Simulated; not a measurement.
Start of a relaxation of zinc blende GaN, (001) cell, strained to InN (GaN held in this type, which need not be the stable form; held in plane at the lattice of InN):

```
CELL_PARAMETERS angstrom
      3.57021     0.00000     0.00000
      0.00000     3.57021     0.00000
      0.00000     0.00000     4.19884
ATOMIC_POSITIONS crystal
  Ga 0.00000 0.00000 0.00000
  N  0.50000 0.00000 0.25000
  Ga 0.50000 0.50000 0.50000
  N  0.00000 0.50000 0.75000
```

The numbers are results of PBE (plane waves to 420 eV, PAW), not measurements. Spin–orbit coupling is left out. Its k-point mesh 9×9×7, Fermi–Dirac width 0.01 eV.

Held fixed: cell quantities a, b, angles; free forces relaxed under 0.01 eV/Å.

Question: What does it relax into, and how much energy is released?

Answer: The energy falls by 0.061 eV, and the end has space group I-4m2, which the start had and the run cannot lower.

```
CELL_PARAMETERS angstrom
      3.57021     0.00000     0.00000
      0.00000     3.57021     0.00000
      0.00000     0.00000     3.96959
ATOMIC_POSITIONS crystal
  Ga 0.00000 0.00000 0.00000
  N  0.50000 0.00000 0.25000
  Ga 0.50000 0.50000 0.50000
  N  0.00000 0.50000 0.75000
```
